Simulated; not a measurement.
# TiO2: response to strain

Consider TiO$_{2}$ in the rutile structure (space group P4_2/mnm, No. 136).

```yaml
crystal:
  lattice:
    - [4.54810, 0.00000, 0.00000]
    - [0.00000, 4.54810, 0.00000]
    - [0.00000, 0.00000, 2.91711]
  atoms:
    - { symbol: Ti, position: [0.00000, 0.00000, 0.00000] }
    - { symbol: Ti, position: [0.50000, 0.50000, 0.50000] }
    - { symbol: O, position: [0.30396, 0.30396, 0.00000] }
    - { symbol: O, position: [0.80396, 0.19604, 0.50000] }
    - { symbol: O, position: [0.19604, 0.80396, 0.50000] }
    - { symbol: O, position: [0.69604, 0.69604, 0.00000] }
```

Cartesian axes are those of the cell as printed.

Strains are applied to the cell and any free atomic positions relax.

All numbers come from LDA/PAW, no spin-orbit coupling.

Candidates:
(a) uniaxial strain ε_zz = −2.40 %
(b) uniaxial strain ε_zz = −1.80 %
(c) uniaxial strain ε_zz = −1.20 %

Notes on the quantities. energy relative to the base: free energy F.

Task: Order them by energy relative to the base, highest first.

Result: (a) uniaxial strain ε_zz = −2.40 % (+10 meV/atom), (b) uniaxial strain ε_zz = −1.80 % (+5.6 meV/atom), (c) uniaxial strain ε_zz = −1.20 % (+2.4 meV/atom)

No phonon test of stability was made. The final runs are not spin-polarised.
